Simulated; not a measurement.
**Response to strain in SnO2**

The parent structure is SnO$_{2}$ in the rutile structure (space group P4_2/mnm, No. 136; a = 4.8275 Å, c = 3.2382 Å). Axes: x, y, z lie along a, b, c of the conventional cell.

Strains are applied to the cell and any free atomic positions relax; under biaxial strain the out-of-plane vector relaxes too; under stress the whole cell relaxes.

Method: PBE, PAW, cutoff 420 eV, no spin-orbit coupling.


```tsv
change	band gap	shortest interatomic distance
base	0.68 eV	2.089 Å
biaxial strain −0.27 %, plane normal [001], relaxed out of plane	0.70 eV	2.087 Å
biaxial strain +2.96 %, plane normal [001], relaxed out of plane	0.50 eV	2.087 Å
uniaxial stress, 1 GPa compression along z	0.71 eV	[?]
```

Some entries are withheld; estimate them.


- uniaxial stress, 1 GPa compression along z, shortest interatomic distance: 2.086 Å

Gaps are Kohn–Sham eigenvalue differences; semilocal functionals usually give less than the measured gap. Beyond what the load breaks, stability against distortions was not tested.
